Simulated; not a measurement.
Cl interstitial at the octahedral site of fcc Al, relaxed with the site's full cubic symmetry kept, so Cl can't move off centre and this need not be the most stable interstitial. Computed with PBE, PAW (plane waves to 420 eV).

Input:

Input:
```yaml
crystal:
  lattice:
    - [12.12587784, 0.0, 0.0]
    - [0.0, 12.12587784, 0.0]
    - [0.0, 0.0, 12.12587784]
  atoms:
    - { symbol: Al, position: [0.0, 0.0, 0.0] }
    - { symbol: Al, position: [0.0, 0.1666666667, 0.1666666667] }
    - { symbol: Al, position: [0.1666666667, 0.0, 0.1666666667] }
    - { symbol: Al, position: [0.1666666667, 0.1666666667, 0.0] }
    - { symbol: Al, position: [0.0, 0.0, 0.3333333333] }
    - { symbol: Al, position: [0.0, 0.1666666667, 0.5] }
    - { symbol: Al, position: [0.1666666667, 0.0, 0.5] }
    - { symbol: Al, position: [0.1666666667, 0.1666666667, 0.3333333333] }
    - { symbol: Al, position: [0.0, 0.0, 0.6666666667] }
    - { symbol: Al, position: [0.0, 0.1666666667, 0.8333333333] }
    - { symbol: Al, position: [0.1666666667, 0.0, 0.8333333333] }
    - { symbol: Al, position: [0.1666666667, 0.1666666667, 0.6666666667] }
    - { symbol: Al, position: [0.0, 0.3333333333, 0.0] }
    - { symbol: Al, position: [0.0, 0.5, 0.1666666667] }
    - { symbol: Al, position: [0.1666666667, 0.3333333333, 0.1666666667] }
    - { symbol: Al, position: [0.1666666667, 0.5, 0.0] }
    - { symbol: Al, position: [0.0, 0.3333333333, 0.3333333333] }
    - { symbol: Al, position: [0.0, 0.5, 0.5] }
    - { symbol: Al, position: [0.1666666667, 0.3333333333, 0.5] }
    - { symbol: Al, position: [0.1666666667, 0.5, 0.3333333333] }
    - { symbol: Al, position: [0.0, 0.3333333333, 0.6666666667] }
    - { symbol: Al, position: [0.0, 0.5, 0.8333333333] }
    - { symbol: Al, position: [0.1666666667, 0.3333333333, 0.8333333333] }
    - { symbol: Al, position: [0.1666666667, 0.5, 0.6666666667] }
    - { symbol: Al, position: [0.0, 0.6666666667, 0.0] }
    - { symbol: Al, position: [0.0, 0.8333333333, 0.1666666667] }
    - { symbol: Al, position: [0.1666666667, 0.6666666667, 0.1666666667] }
    - { symbol: Al, position: [0.1666666667, 0.8333333333, 0.0] }
    - { symbol: Al, position: [0.0, 0.6666666667, 0.3333333333] }
    - { symbol: Al, position: [0.0, 0.8333333333, 0.5] }
    - { symbol: Al, position: [0.1666666667, 0.6666666667, 0.5] }
    - { symbol: Al, position: [0.1666666667, 0.8333333333, 0.3333333333] }
    - { symbol: Al, position: [0.0, 0.6666666667, 0.6666666667] }
    - { symbol: Al, position: [0.0, 0.8333333333, 0.8333333333] }
    - { symbol: Al, position: [0.1666666667, 0.6666666667, 0.8333333333] }
    - { symbol: Al, position: [0.1666666667, 0.8333333333, 0.6666666667] }
    - { symbol: Al, position: [0.3333333333, 0.0, 0.0] }
    - { symbol: Al, position: [0.3333333333, 0.1666666667, 0.1666666667] }
    - { symbol: Al, position: [0.5, 0.0, 0.1666666667] }
    - { symbol: Al, position: [0.5, 0.1666666667, 0.0] }
    - { symbol: Al, position: [0.3333333333, 0.0, 0.3333333333] }
    - { symbol: Al, position: [0.3333333333, 0.1666666667, 0.5] }
    - { symbol: Al, position: [0.5, 0.0, 0.5] }
    - { symbol: Al, position: [0.5, 0.1666666667, 0.3333333333] }
    - { symbol: Al, position: [0.3333333333, 0.0, 0.6666666667] }
    - { symbol: Al, position: [0.3333333333, 0.1666666667, 0.8333333333] }
    - { symbol: Al, position: [0.5, 0.0, 0.8333333333] }
    - { symbol: Al, position: [0.5, 0.1666666667, 0.6666666667] }
    - { symbol: Al, position: [0.3333333333, 0.3333333333, 0.0] }
    - { symbol: Al, position: [0.3333333333, 0.5, 0.1666666667] }
    - { symbol: Al, position: [0.5, 0.3333333333, 0.1666666667] }
    - { symbol: Al, position: [0.5, 0.5, 0.0] }
    - { symbol: Al, position: [0.3333333333, 0.3333333333, 0.3333333333] }
    - { symbol: Al, position: [0.3333333333, 0.5, 0.5] }
    - { symbol: Al, position: [0.5, 0.3333333333, 0.5] }
    - { symbol: Al, position: [0.5, 0.5, 0.3333333333] }
    - { symbol: Al, position: [0.3333333333, 0.3333333333, 0.6666666667] }
    - { symbol: Al, position: [0.3333333333, 0.5, 0.8333333333] }
    - { symbol: Al, position: [0.5, 0.3333333333, 0.8333333333] }
    - { symbol: Al, position: [0.5, 0.5, 0.6666666667] }
    - { symbol: Al, position: [0.3333333333, 0.6666666667, 0.0] }
    - { symbol: Al, position: [0.3333333333, 0.8333333333, 0.1666666667] }
    - { symbol: Al, position: [0.5, 0.6666666667, 0.1666666667] }
    - { symbol: Al, position: [0.5, 0.8333333333, 0.0] }
    - { symbol: Al, position: [0.3333333333, 0.6666666667, 0.3333333333] }
    - { symbol: Al, position: [0.3333333333, 0.8333333333, 0.5] }
    - { symbol: Al, position: [0.5, 0.6666666667, 0.5] }
    - { symbol: Al, position: [0.5, 0.8333333333, 0.3333333333] }
    - { symbol: Al, position: [0.3333333333, 0.6666666667, 0.6666666667] }
    - { symbol: Al, position: [0.3333333333, 0.8333333333, 0.8333333333] }
    - { symbol: Al, position: [0.5, 0.6666666667, 0.8333333333] }
    - { symbol: Al, position: [0.5, 0.8333333333, 0.6666666667] }
    - { symbol: Al, position: [0.6666666667, 0.0, 0.0] }
    - { symbol: Al, position: [0.6666666667, 0.1666666667, 0.1666666667] }
    - { symbol: Al, position: [0.8333333333, 0.0, 0.1666666667] }
    - { symbol: Al, position: [0.8333333333, 0.1666666667, 0.0] }
    - { symbol: Al, position: [0.6666666667, 0.0, 0.3333333333] }
    - { symbol: Al, position: [0.6666666667, 0.1666666667, 0.5] }
    - { symbol: Al, position: [0.8333333333, 0.0, 0.5] }
    - { symbol: Al, position: [0.8333333333, 0.1666666667, 0.3333333333] }
    - { symbol: Al, position: [0.6666666667, 0.0, 0.6666666667] }
    - { symbol: Al, position: [0.6666666667, 0.1666666667, 0.8333333333] }
    - { symbol: Al, position: [0.8333333333, 0.0, 0.8333333333] }
    - { symbol: Al, position: [0.8333333333, 0.1666666667, 0.6666666667] }
    - { symbol: Al, position: [0.6666666667, 0.3333333333, 0.0] }
    - { symbol: Al, position: [0.6666666667, 0.5, 0.1666666667] }
    - { symbol: Al, position: [0.8333333333, 0.3333333333, 0.1666666667] }
    - { symbol: Al, position: [0.8333333333, 0.5, 0.0] }
    - { symbol: Al, position: [0.6666666667, 0.3333333333, 0.3333333333] }
    - { symbol: Al, position: [0.6666666667, 0.5, 0.5] }
    - { symbol: Al, position: [0.8333333333, 0.3333333333, 0.5] }
    - { symbol: Al, position: [0.8333333333, 0.5, 0.3333333333] }
    - { symbol: Al, position: [0.6666666667, 0.3333333333, 0.6666666667] }
    - { symbol: Al, position: [0.6666666667, 0.5, 0.8333333333] }
    - { symbol: Al, position: [0.8333333333, 0.3333333333, 0.8333333333] }
    - { symbol: Al, position: [0.8333333333, 0.5, 0.6666666667] }
    - { symbol: Al, position: [0.6666666667, 0.6666666667, 0.0] }
    - { symbol: Al, position: [0.6666666667, 0.8333333333, 0.1666666667] }
    - { symbol: Al, position: [0.8333333333, 0.6666666667, 0.1666666667] }
    - { symbol: Al, position: [0.8333333333, 0.8333333333, 0.0] }
    - { symbol: Al, position: [0.6666666667, 0.6666666667, 0.3333333333] }
    - { symbol: Al, position: [0.6666666667, 0.8333333333, 0.5] }
    - { symbol: Al, position: [0.8333333333, 0.6666666667, 0.5] }
    - { symbol: Al, position: [0.8333333333, 0.8333333333, 0.3333333333] }
    - { symbol: Al, position: [0.6666666667, 0.6666666667, 0.6666666667] }
    - { symbol: Al, position: [0.6666666667, 0.8333333333, 0.8333333333] }
    - { symbol: Al, position: [0.8333333333, 0.6666666667, 0.8333333333] }
    - { symbol: Al, position: [0.8333333333, 0.8333333333, 0.6666666667] }
    - { symbol: Cl, position: [0.0, 0.0, 0.166667] }
  host:
    repeats: [3, 3, 3]
    atoms:
      - { symbol: Al, position: [0.0, 0.0, 0.0] }
      - { symbol: Al, position: [0.0, 0.5, 0.5] }
      - { symbol: Al, position: [0.5, 0.0, 0.5] }
      - { symbol: Al, position: [0.5, 0.5, 0.0] }
basis:
  ecutwfc: 420
  ecutrho_ratio: 4
  xc_grid: 2
kpoints:
  mp_grid: { grid: [4, 4, 4], shift: [0.5, 0.5, 0.5] }
hamiltonian:
  xc: pbe
  dispersion: none
  pseudopotentials: { kind: paw }
scf:
  n_extra_bands: 43
  occupations: { method: fermi_dirac, width: 0.05 }
relax:
  f_tol: 0.02
  max_steps: 90
checkpoint:
  write: qp0m0.run
  write_every: 1000
output:
  forces: true
```

Output (later SCF tables left out, long numbers rounded):

```
WARN the atoms were moved onto the symmetric positions of the space group found under crystal.symmetry.tolerance 1.0e-5 (fractional …
Relaxation: its limit of steps is 90 (relax.max_steps)
WARN dft: RAYON_NUM_THREADS=8 ignored (pool sized by the plan → 8); use --threads N
Pseudopotentials: kind: paw
Pseudopotential: Al, paw, valence charge 3
Pseudopotential: Cl, paw, valence charge 7
Functional definition: PBE
Crystal: 109 atoms, lattice volume = 1782.952 Å³
Basis set: ecut = 420 eV, 34889 PW (Γ), exchange–correlation on 180×180×180 points (8 copies of the dense FFT grid, shifted against one another)
Bands: 209, of which v1, the nominal top of the filled ones, is band 166 counted from 1 (165 counted from 0)
Symmetry: 48 space group operations
Space group: Pm-3m (ITA 221), of the structure as read, at distance tolerance 1.2e-4 Å
k-points: 4 of 64
Initial density: superposition of atomic densities (neutral atoms: chi_scale 0, normalization atom), corrected by the library's trained network
Initial wavefunctions: pseudopotential atomic-orbital guess
Eigensolver: davidson
Functional: x = pbe(κ = 0.804, μ = 0.219515), c = pbe(β = 0.066725)
SCF iter   1: F=—  HF=-59121.684484 eV  |F-HF|=—  |Δ(HF+E_count)|=         —  Δρ=6.62e-3  dr2=1.07e1  ethr=1.77e-3  ⟨swp⟩=8.0  Hψ=5015  notcnv=0
all-band conjugate gradients solve this SCF's bands
preconditioner: auto → Kerker (q_TF=auto, 2.061 Å⁻¹)
SCF iter   2: F=—  HF=-59120.897274 eV  |F-HF|=—  |Δ(HF+E_count)|=   7.87e-1  Δρ=2.15e-3  dr2=1.05e0  ethr=1.77e-3  ⟨swp⟩=3.0  Hψ=1100  notcnv=0  defer=4
SCF iter   3: F=—  HF=-59120.836471 eV  |F-HF|=—  |Δ(HF+E_count)|=   6.08e-2  Δρ=5.68e-4  dr2=1.39e-2  ethr=3.16e-4  ⟨swp⟩=2.2  Hψ=1460  notcnv=0  defer=16
SCF iter   4: F=—  HF=-59120.834627 eV  |F-HF|=—  |Δ(HF+E_count)|=   1.84e-3  Δρ=1.71e-4  dr2=1.37e-3  ethr=4.21e-6  ⟨swp⟩=2.0  Hψ=1484  notcnv=0  defer=16
SCF iter   5: F=—  HF=-59120.833590 eV  |F-HF|=—  |Δ(HF+E_count)|=   1.04e-3  Δρ=3.03e-5  dr2=5.64e-5  ethr=4.13e-7  ⟨swp⟩=2.0  Hψ=1510  notcnv=0  defer=16
SCF iter   6: F=-59120.833585 eV  HF=-59120.833587 eV  |F-HF|=1.82e-6  |Δ(HF+E_count)|=   3.26e-6  Δρ=4.53e-6  dr2=2.04e-6  ethr=3.02e-9  ⟨swp⟩=4.0  Hψ=2869  notcnv=0
SCF 1 converged in 6 iterations: F = -59120.833585 eV  dr2 = 2.04e-6
[...]
  atom  44  Al    -0.00000000     0.00007762     0.00007762
  atom  45  Al     0.00096233    -0.00000000     0.00000000
  atom  46  Al    -0.00004606     0.00015592     0.00004606
  atom  47  Al    -0.00000000     0.00000000    -0.00096233
  atom  48  Al    -0.00000000    -0.00028379     0.00000000
  atom  49  Al    -0.00004606    -0.00004606    -0.00015592
  atom  50  Al     0.00096233    -0.00000000     0.00000000
  atom  51  Al     0.00000000     0.00096233     0.00000000
  atom  52  Al     0.00000000     0.00000000     0.00028379
  atom  53  Al    -0.00004606    -0.00004606     0.00015592
  atom  54  Al    -0.00060396    -0.00000000    -0.00060396
  atom  55  Al     0.00000000    -0.00060396    -0.00060396
  atom  56  Al     0.00000000     0.00000000    -0.00028379
  atom  57  Al    -0.00060396    -0.00060396    -0.00000000
  atom  58  Al    -0.00060396    -0.00000000     0.00060396
  atom  59  Al    -0.00000000    -0.00060396     0.00060396
  atom  60  Al    -0.00000000     0.00000000    -0.00000000
  atom  61  Al    -0.00004606     0.00004606    -0.00015592
  atom  62  Al     0.00012052     0.00014944     0.00000000
  atom  63  Al    -0.00000000    -0.00096233     0.00000000
  atom  64  Al    -0.00000000    -0.00007762    -0.00007762
  atom  65  Al    -0.00004606     0.00004606     0.00015592
  atom  66  Al    -0.00004606    -0.00015592    -0.00004606
  atom  67  Al    -0.00000000     0.00060396    -0.00060396
  atom  68  Al    -0.00000000    -0.00007762     0.00007762
  atom  69  Al    -0.00060396     0.00060396     0.00000000
  atom  70  Al    -0.00004606    -0.00015592     0.00004606
  atom  71  Al     0.00000000     0.00060396     0.00060396
  atom  72  Al     0.00000000     0.00028379     0.00000000
  atom  73  Al    -0.00012052    -0.00000000     0.00014944
  atom  74  Al    -0.00012052    -0.00014944     0.00000000
  atom  75  Al    -0.00252779    -0.00000000     0.00000000
  atom  76  Al     0.00176579    -0.00176579     0.00176579
  atom  77  Al    -0.00012052    -0.00000000    -0.00014944
  atom  78  Al     0.00004606     0.00015592    -0.00004606
  atom  79  Al     0.00014944     0.00000000     0.00012052
  atom  80  Al     0.00176579    -0.00176579    -0.00176579
  atom  81  Al    -0.00096233     0.00000000    -0.00000000
  atom  82  Al     0.00004606     0.00015592     0.00004606
  atom  83  Al     0.00014944     0.00000000    -0.00012052
  atom  84  Al    -0.00007762     0.00007762     0.00000000
  atom  85  Al     0.00004606    -0.00004606    -0.00015592
  atom  86  Al    -0.00096233    -0.00000000     0.00000000
  atom  87  Al     0.00014944     0.00012052     0.00000000
  atom  88  Al    -0.00007762     0.00000000    -0.00007762
  atom  89  Al     0.00004606    -0.00004606     0.00015592
  atom  90  Al     0.00060396     0.00000000    -0.00060396
  atom  91  Al    -0.00015592    -0.00004606    -0.00004606
  atom  92  Al    -0.00007762     0.00000000     0.00007762
  atom  93  Al     0.00060396    -0.00060396     0.00000000
  atom  94  Al     0.00060396     0.00000000     0.00060396
  atom  95  Al    -0.00015592    -0.00004606     0.00004606
  atom  96  Al     0.00028379    -0.00000000    -0.00000000
  atom  97  Al     0.00004606     0.00004606    -0.00015592
  atom  98  Al    -0.00012052     0.00014944     0.00000000
  atom  99  Al     0.00014944    -0.00012052    -0.00000000
  atom 100  Al     0.00176579     0.00176579     0.00176579
  atom 101  Al     0.00004606     0.00004606     0.00015592
  atom 102  Al     0.00004606    -0.00015592    -0.00004606
  atom 103  Al    -0.00015592     0.00004606    -0.00004606
  atom 104  Al     0.00176579     0.00176579    -0.00176579
  atom 105  Al     0.00060396     0.00060396     0.00000000
  atom 106  Al     0.00004606    -0.00015592     0.00004606
  atom 107  Al    -0.00015592     0.00004606     0.00004606
  atom 108  Al    -0.00007762    -0.00007762    -0.00000000
  atom 109  Cl    -0.00000000    -0.00000000    -0.00000000
  max |Σ_I F_I| component: 5.84e-18 eV/Å
--- Band table ---
  band table: none
--- Relaxed structure (6 steps of the walk, 6 accepted, 0 SCFs on fresh bases) ---
  F+E_penalty+E_count = -59126.52438985 eV   max|allowed force component| = 2.528e-3 eV/Å
  atoms:
    - { symbol: Al, position: [2.91123e-19, -1.79399e-19, -0.035841] }
    - { symbol: Al, position: [2.91123e-19, 0.202508, 0.166667] }
    - { symbol: Al, position: [0.202508, -1.79399e-19, 0.166667] }
    - { symbol: Al, position: [0.166267, 0.166267, 0.000400] }
    - { symbol: Al, position: [2.91123e-19, -1.79399e-19, 0.369174] }
    - { symbol: Al, position: [2.91123e-19, 0.172859, 0.505688] }
    - { symbol: Al, position: [0.172859, -1.79399e-19, 0.505688] }
    - { symbol: Al, position: [0.166267, 0.166267, 0.332934] }
    - { symbol: Al, position: [2.91123e-19, -1.79399e-19, 0.666667] }
    - { symbol: Al, position: [2.91123e-19, 0.172859, 0.827645] }
    - { symbol: Al, position: [0.172859, -1.79399e-19, 0.827645] }
    - { symbol: Al, position: [0.168019, 0.168019, 0.666667] }
    - { symbol: Al, position: [2.91123e-19, 0.339021, -0.006192] }
    - { symbol: Al, position: [2.91123e-19, 0.5, 0.166667] }
    - { symbol: Al, position: [0.172859, 0.339021, 0.166667] }
    - { symbol: Al, position: [0.168019, 0.5, -0.001353] }
    - { symbol: Al, position: [2.91123e-19, 0.339021, 0.339525] }
    - { symbol: Al, position: [2.91123e-19, 0.5, 0.502819] }
    - { symbol: Al, position: [0.167603, 0.333437, 0.500104] }
    - { symbol: Al, position: [0.168019, 0.5, 0.334686] }
    - { symbol: Al, position: [2.91123e-19, 0.336152, 0.666667] }
    - { symbol: Al, position: [2.91123e-19, 0.5, 0.830514] }
    - { symbol: Al, position: [0.167603, 0.333437, 0.833229] }
    - { symbol: Al, position: [0.168322, 0.5, 0.666667] }
    - { symbol: Al, position: [2.91123e-19, 0.660979, -0.006192] }
    - { symbol: Al, position: [2.91123e-19, 0.797492, 0.166667] }
    - { symbol: Al, position: [0.172859, 0.660979, 0.166667] }
    - { symbol: Al, position: [0.166267, 0.833733, 0.000400] }
    - { symbol: Al, position: [2.91123e-19, 0.660979, 0.339525] }
    - { symbol: Al, position: [2.91123e-19, 0.827141, 0.505688] }
    - { symbol: Al, position: [0.167603, 0.666563, 0.500104] }
    - { symbol: Al, position: [0.166267, 0.833733, 0.332934] }
    - { symbol: Al, position: [2.91123e-19, 0.663848, 0.666667] }
    - { symbol: Al, position: [2.91123e-19, 0.827141, 0.827645] }
    - { symbol: Al, position: [0.167603, 0.666563, 0.833229] }
    - { symbol: Al, position: [0.168019, 0.831981, 0.666667] }
    - { symbol: Al, position: [0.339021, -1.79399e-19, -0.006192] }
    - { symbol: Al, position: [0.339021, 0.172859, 0.166667] }
    - { symbol: Al, position: [0.5, -1.79399e-19, 0.166667] }
    - { symbol: Al, position: [0.5, 0.168019, -0.001353] }
    - { symbol: Al, position: [0.339021, -1.79399e-19, 0.339525] }
    - { symbol: Al, position: [0.333437, 0.167603, 0.500104] }
    - { symbol: Al, position: [0.5, -1.79399e-19, 0.502819] }
    - { symbol: Al, position: [0.5, 0.168019, 0.334686] }
    - { symbol: Al, position: [0.336152, -1.79399e-19, 0.666667] }
    - { symbol: Al, position: [0.333437, 0.167603, 0.833229] }
    - { symbol: Al, position: [0.5, -1.79399e-19, 0.830514] }
    - { symbol: Al, position: [0.5, 0.168322, 0.666667] }
    - { symbol: Al, position: [0.333437, 0.333437, -0.000936] }
    - { symbol: Al, position: [0.336152, 0.5, 0.166667] }
    - { symbol: Al, position: [0.5, 0.336152, 0.166667] }
    - { symbol: Al, position: [0.5, 0.5, -0.001655] }
    - { symbol: Al, position: [0.333437, 0.333437, 0.334269] }
    - { symbol: Al, position: [0.333573, 0.5, 0.500240] }
    - { symbol: Al, position: [0.5, 0.333573, 0.500240] }
    - { symbol: Al, position: [0.5, 0.5, 0.334989] }
    - { symbol: Al, position: [0.333573, 0.333573, 0.666667] }
    - { symbol: Al, position: [0.333573, 0.5, 0.833093] }
    - { symbol: Al, position: [0.5, 0.333573, 0.833093] }
    - { symbol: Al, position: [0.5, 0.5, 0.666667] }
    - { symbol: Al, position: [0.333437, 0.666563, -0.000936] }
    - { symbol: Al, position: [0.339021, 0.827141, 0.166667] }
    - { symbol: Al, position: [0.5, 0.663848, 0.166667] }
    - { symbol: Al, position: [0.5, 0.831981, -0.001353] }
    - { symbol: Al, position: [0.333437, 0.666563, 0.334269] }
    - { symbol: Al, position: [0.333437, 0.832397, 0.500104] }
    - { symbol: Al, position: [0.5, 0.666427, 0.500240] }
    - { symbol: Al, position: [0.5, 0.831981, 0.334686] }
    - { symbol: Al, position: [0.333573, 0.666427, 0.666667] }
    - { symbol: Al, position: [0.333437, 0.832397, 0.833229] }
    - { symbol: Al, position: [0.5, 0.666427, 0.833093] }
    - { symbol: Al, position: [0.5, 0.831678, 0.666667] }
    - { symbol: Al, position: [0.660979, -1.79399e-19, -0.006192] }
    - { symbol: Al, position: [0.660979, 0.172859, 0.166667] }
    - { symbol: Al, position: [0.797492, -1.79399e-19, 0.166667] }
    - { symbol: Al, position: [0.833733, 0.166267, 0.000400] }
    - { symbol: Al, position: [0.660979, -1.79399e-19, 0.339525] }
    - { symbol: Al, position: [0.666563, 0.167603, 0.500104] }
    - { symbol: Al, position: [0.827141, -1.79399e-19, 0.505688] }
    - { symbol: Al, position: [0.833733, 0.166267, 0.332934] }
    - { symbol: Al, position: [0.663848, -1.79399e-19, 0.666667] }
    - { symbol: Al, position: [0.666563, 0.167603, 0.833229] }
    - { symbol: Al, position: [0.827141, -1.79399e-19, 0.827645] }
    - { symbol: Al, position: [0.831981, 0.168019, 0.666667] }
    - { symbol: Al, position: [0.666563, 0.333437, -0.000936] }
    - { symbol: Al, position: [0.663848, 0.5, 0.166667] }
    - { symbol: Al, position: [0.827141, 0.339021, 0.166667] }
    - { symbol: Al, position: [0.831981, 0.5, -0.001353] }
    - { symbol: Al, position: [0.666563, 0.333437, 0.334269] }
    - { symbol: Al, position: [0.666427, 0.5, 0.500240] }
    - { symbol: Al, position: [0.832397, 0.333437, 0.500104] }
    - { symbol: Al, position: [0.831981, 0.5, 0.334686] }
    - { symbol: Al, position: [0.666427, 0.333573, 0.666667] }
    - { symbol: Al, position: [0.666427, 0.5, 0.833093] }
    - { symbol: Al, position: [0.832397, 0.333437, 0.833229] }
    - { symbol: Al, position: [0.831678, 0.5, 0.666667] }
    - { symbol: Al, position: [0.666563, 0.666563, -0.000936] }
    - { symbol: Al, position: [0.660979, 0.827141, 0.166667] }
    - { symbol: Al, position: [0.827141, 0.660979, 0.166667] }
    - { symbol: Al, position: [0.833733, 0.833733, 0.000400] }
    - { symbol: Al, position: [0.666563, 0.666563, 0.334269] }
    - { symbol: Al, position: [0.666563, 0.832397, 0.500104] }
    - { symbol: Al, position: [0.832397, 0.666563, 0.500104] }
    - { symbol: Al, position: [0.833733, 0.833733, 0.332934] }
    - { symbol: Al, position: [0.666427, 0.666427, 0.666667] }
    - { symbol: Al, position: [0.666563, 0.832397, 0.833229] }
    - { symbol: Al, position: [0.832397, 0.666563, 0.833229] }
    - { symbol: Al, position: [0.831981, 0.831981, 0.666667] }
    - { symbol: Cl, position: [2.91123e-19, -1.79399e-19, 0.166667] }
```
